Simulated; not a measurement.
Take GaNi in the CsCl type structure (space group Pm-3m, No. 221; a = 2.8731 Å; non-magnetic) as the base. Axes: x, y, z lie along the cube axes.

Computed with plane-wave PAW DFT at the PBEsol level (unnamed code 420 eV), spin-orbit coupling left out.

For the base:

```
Quantity                         Value
-----------------------------  -------
Shortest interatomic distance  2.488 Å
```

Modification: a free-standing slab of 7 layers (14 atoms, 2 a layer) is cut normal to [110], with 15 Å of vacuum and the in-plane cell held at bulk.

**Question.** Predict the new shortest interatomic distance.

**Answer.** The shortest interatomic distance drops by 0.093 Å (2.488 Å → 2.395 Å).

**Question.** How does this affect the excess energy per area of both faces?

**Answer.** The excess energy per area of both faces (slab less bulk energy over the cell's area: twice a surface energy) comes out as 2.6 J/m² (uncertain by up to 0.2 J/m²).

**Question.** What does the calculation give for the change of the spacing d12 from its bulk value of 2.032 Å after the change?

**Answer.** The change of the spacing d12 from its bulk value of 2.032 Å amounts to +1.8 %.

The excess energy carries the mismatch between the slab's and the bulk's meshes. No phonon test of stability was made. Starting moments died away, wholly or in part, for the base; another magnetic solution may exist. All final runs are without spin polarisation.
